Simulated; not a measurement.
A periodic model of amorphous W$_{20}$Re$_{10}$Os$_{10}$B$_{10}$:

```
CELL_PARAMETERS angstrom
      8.68365    -0.31166     0.13566
     -0.31166     8.75003     0.32961
      0.13566     0.32961     9.06220
ATOMIC_POSITIONS crystal
  W  0.21694 0.70890 0.95178
  W  0.58792 0.16311 0.72158
  W  0.62606 0.92545 0.90596
  W  0.45434 0.94910 0.53443
  W  0.27043 0.34990 0.07373
  W  0.83047 0.94115 0.35707
  W  0.81535 0.37365 0.78109
  W  0.75991 0.41771 0.44146
  W  0.52141 0.45245 0.62188
  W  0.17491 0.04848 0.06534
  W  0.99455 0.77908 0.13432
  W  0.11090 0.95791 0.54953
  W  0.46627 0.63986 0.08777
  W  0.28581 0.81804 0.27711
  W  0.00277 0.23302 0.27122
  W  0.98829 0.90999 0.85403
  W  0.96761 0.68474 0.43123
  W  0.05583 0.40379 0.55178
  W  0.49571 0.15069 0.03964
  W  0.85057 0.11684 0.04496
  Re 0.60151 0.71058 0.47010
  Re 0.53669 0.42716 0.90350
  Re 0.29686 0.23101 0.58713
  Re 0.77160 0.65546 0.90637
  Re 0.29156 0.64025 0.52010
  Re 0.07218 0.20587 0.81177
  Re 0.00591 0.46471 0.99275
  Re 0.32305 0.12121 0.31625
  Re 0.72446 0.38362 0.10988
  Re 0.16898 0.54170 0.25061
  Os 0.56478 0.90587 0.21610
  Os 0.24905 0.46850 0.77763
  Os 0.65209 0.16698 0.30580
  Os 0.47572 0.70814 0.76862
  Os 0.86536 0.15329 0.55616
  Os 0.46050 0.41925 0.32591
  Os 0.02397 0.65010 0.71544
  Os 0.31487 0.99660 0.80745
  Os 0.75853 0.85289 0.65482
  Os 0.71985 0.64922 0.22927
  B  0.92035 0.50847 0.23072
  B  0.78064 0.59839 0.63153
  B  0.24956 0.79198 0.69907
  B  0.38752 0.89552 0.03395
  B  0.52568 0.22520 0.48555
  B  0.08666 0.97328 0.29991
  B  0.77033 0.85248 0.08161
  B  0.82546 0.09941 0.79250
  B  0.34640 0.24585 0.84201
  B  0.22168 0.33122 0.37256
```

Computed with PBE, scalar-relativistic without spin-orbit coupling (plane waves to 420 eV, PAW). Neutral PBE cell, which sets pressure and energy at the relaxed geometry: sampling: a 2×2×2 Γ-centred mesh; Fermi-Dirac width 0.1 eV; no spin polarisation.

It comes from a melt-quench run on a machine-learned potential (CHGNet), relaxed afterwards by DFT. The hot cell was widened where its pressure passed 15 GPa and was brought back towards the set density. It is the lowest in DFT energy of 3 quenches. It is a model cell: composition and starting density were chosen by hand, and all elements were melted together. No dispersion term was used. Its density started from a set value of 18.66 and ended at 18.26 g/cm³. The simulated quench (nominally 410 K/ps over its main leg) is rapid and tends to freeze in more defects than a deposited or slowly cooled glass has. Values belong to this one cell and scatter from quench to quench. Volume and shape were free in the relaxation.

### Question
Give the pressure and the spacing of the highest filled and lowest empty levels.

### Answer

The pressure on a 2×2×2 Γ-centred mesh is 0.20 GPa and the largest force and stress component on that mesh (the relaxation ran on one k-point at (1/4, 1/4, 1/4)) is 0.49 eV/Å and 0.5 GPa. The highest filled and lowest empty levels by band count lie 0.02 eV apart on this mesh (PBE), well within the smearing. The cell is a metal, and this is a spacing of levels on a finite mesh, not a band gap.

Cut-offs for bonds: W-W 3.42 Å, W-Re 3.56 Å, W-Os 3.40 Å, W-B 3.02 Å, Re-Re 3.16 Å, Re-Os 3.32 Å, Re-B 2.76 Å, Os-Os 3.24 Å, Os-B 2.48 Å, B-B 2.02 Å.
